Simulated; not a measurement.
**Rock-salt LaN**

Level of theory: r²SCAN (plane waves, PAW).

Settings: plane-wave cutoff 560 eV, 12×12×12 k mesh, Fermi–Dirac smearing 0.01 eV, scalar-relativistic PAW data made under PBE.

Cell (measured lattice):

```
CELL_PARAMETERS angstrom
      0.00000     2.65250     2.65250
      2.65250     0.00000     2.65250
      2.65250     2.65250     0.00000
ATOMIC_POSITIONS crystal
  La 0.00000 0.00000 0.00000
  N  0.50000 0.50000 0.50000
```

- band gap = 0.21 eV
- Γ–Γ gap = 3.53 eV

Note: cell and atoms aren't relaxed at this level.

Spin–orbit coupling is not included; it can close the smallest gap of 0.21 eV.

Computing time: roughly 3 core-seconds.

The program is a code for electronic structure.
